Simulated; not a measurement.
Consider the following.

```
CELL_PARAMETERS angstrom
      2.69962    -2.70625     0.00000
      2.69962     2.70625     0.00000
      0.00000     0.00000     7.41544
ATOMIC_POSITIONS crystal
  W  0.55842 0.44158 0.75000
  W  0.44158 0.55842 0.25000
  O  0.50000 0.50000 0.50000
  O  0.50000 0.50000 0.00000
  O  0.47858 0.02226 0.25000
  O  0.52142 0.97774 0.75000
  O  0.02226 0.47858 0.75000
  O  0.97774 0.52142 0.25000
```

A single point on WO3 with a change (pressure 5 GPa), its geometry relaxed at that pressure with PBEsol without spin-orbit coupling.

Level of theory: PBEsol (PAW; 420 eV plane waves; noncollinear with spin-orbit coupling). k-mesh 9×9×5 (Γ-centred); smearing 0.05 eV (Fermi–Dirac).

### Question
Predict the electron mass.

### Answer
0.49 mₑ along x, 0.53 mₑ along y, 0.19 mₑ along z (Cartesian axes; at Γ).

### Question
Estimate the band gap.

### Answer
1.14 eV.

### Question
Estimate the pressure that remains at this fixed geometry once spin-orbit coupling is switched on.

### Answer
4.67 GPa.

Single points use the geometry relaxed with PBEsol. Load acts through the strain it causes; cell and atoms are relaxed under it. Effective masses come from finite differences of ±0.01 Å⁻¹. No phonon test of stability was made. Competing high-pressure phases were not computed. The cell was made from WO3 (space group Cmcm, No. 63; a cell from a computed database, its experimental status unchecked) by this change: pressure 5 GPa.
